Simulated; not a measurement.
Start of a relaxation of bcc W (1 1 1) on diamond (1 1 1) (film strained to the substrate, faces as cut), prepared with a machine-learned potential:

```xyz
52
Lattice="4.3742 0.0000 0.0642 -2.1871 3.7882 -0.0430 -1.2356 -0.6123 24.8392" Properties=species:S:1:pos:R:3 pbc="T T T"
C      1.5646     3.1253     0.7286
C      0.8056    -0.3811     0.8440
C      3.2023     0.6758     0.6149
C      1.1273     2.4797     2.1198
C      1.0826    -0.1483     2.2308
C      3.2457     1.1211     2.1309
C      2.5380     2.3822     2.7233
C      2.5382    -0.1112     2.7284
C      0.3505     1.1789     2.6022
C      2.5261     2.4001     4.2571
C      2.5227    -0.1026     4.2625
C      0.3344     1.1738     4.1800
C     -0.3971     2.4209     4.7206
C     -0.3926    -0.0983     4.7165
C      1.7803     1.1576     4.7555
C     -0.4142     2.4296     6.2645
C     -0.4125    -0.0920     6.2654
C      1.7679     1.1676     6.2996
C      1.0362     2.4349     6.7975
C      1.0362    -0.0934     6.8063
C     -1.1529     1.1699     6.7686
C      1.0125     2.4413     8.3424
C      1.0152    -0.0846     8.3507
C     -1.1751     1.1789     8.3140
C     -1.9129     2.4456     8.8124
C      2.4665    -0.0823     8.8903
C      0.2750     1.1775     8.8479
C     -1.9398     2.4549    10.3574
C      2.4447    -0.0763    10.4393
C      0.2490     1.1806    10.3934
C     -0.4932     2.4413    10.8799
C     -0.4776    -0.0734    10.9396
C      1.6988     1.1958    10.9206
C     -0.5183     2.4459    12.4129
C     -0.4954    -0.0670    12.5213
C      1.6769     1.1997    12.4577
C      0.9015     2.4427    12.9829
C      1.0194    -0.0633    13.0103
C     -1.2721     1.2042    12.9803
C      0.4649     2.5565    14.4383
C      1.7257    -0.0499    14.4591
C     -1.6316     1.0801    14.4791
W     -0.1060     1.6843    16.3631
W      2.1622     2.9698    15.5239
W      2.0520     2.9937    18.3016
W      2.0678     0.4566    17.3689
W      2.0338     0.5180    20.2729
W     -0.1458     1.7553    19.2626
W     -0.1565     1.8453    22.1313
W      2.0293     3.0607    21.1329
W     -2.3304     3.1645    23.7948
W      2.0428     0.6093    23.2941
```

Computed with PBE (plane waves to 420 eV, PAW). No spin–orbit coupling; the runs are not spin-polarised. Its k-point mesh 7×7×1, Fermi–Dirac width 0.05 eV.

Held fixed: cell quantities a, b, gamma; free forces relaxed under 0.04 eV/Å.

### Question
What does it relax into, and how much energy is released?

### Answer
The energy falls by 4.420 eV, and the end has space group P1.

```xyz
52
Lattice="4.3714 0.0020 0.1703 -2.1824 3.7849 -0.2181 -0.6289 -1.4143 24.5824" Properties=species:S:1:pos:R:3 pbc="T T T"
C      1.7264     2.3185     0.5186
C      0.9361    -0.7810     0.5458
C      3.8698     0.0258     0.7410
C      1.4392     1.8373     2.0202
C      1.3853    -0.7351     2.0813
C      3.6032     0.5060     2.1689
C      2.8610     1.8076     2.5932
C      2.8323    -0.7103     2.6949
C      0.6783     0.5636     2.5430
C      2.7973     1.8614     4.1429
C      2.7752    -0.6580     4.2360
C      0.6125     0.6130     4.0982
C     -0.1432     1.8836     4.5487
C     -0.1444    -0.6397     4.6212
C      2.0418     0.6245     4.6778
C     -0.2028     1.9373     6.0908
C     -0.2046    -0.5850     6.1726
C      1.9816     0.6781     6.2203
C      1.2346     1.9579     6.6595
C      1.2314    -0.5671     6.7480
C     -0.9518     0.6936     6.6195
C      1.1747     2.0120     8.2042
C      1.1714    -0.5131     8.2931
C     -1.0118     0.7476     8.1642
C     -1.7610     2.0258     8.6059
C      2.6080    -0.4928     8.8636
C      0.4274     0.7677     8.7352
C     -1.8207     2.0804    10.1521
C      2.5479    -0.4389    10.4081
C      0.3677     0.8218    10.2813
C     -0.3841     2.1023    10.7153
C     -0.3847    -0.4207    10.7993
C      1.8044     0.8351    10.8671
C     -0.4504     2.1611    12.2568
C     -0.4351    -0.3650    12.3351
C      1.7399     0.8812    12.4463
C      0.9837     2.1774    12.8080
C      0.9701    -0.3764    12.9470
C     -1.1488     0.9239    12.8106
C      0.9904     2.3915    14.2569
C      2.6014    -0.1546    15.0673
C     -1.0992     1.0250    14.3610
W      0.3148     1.8491    16.1777
W      2.6011     3.1258    15.2002
W      2.4158     3.1540    18.1001
W      2.4298     0.6053    17.2384
W      2.3374     0.6970    20.0765
W      0.1835     1.9247    19.0110
W      0.0716     2.0344    21.8173
W      2.3009     3.2615    20.9416
W     -2.1899     3.3715    23.5186
W      2.2573     0.8089    22.9329
```
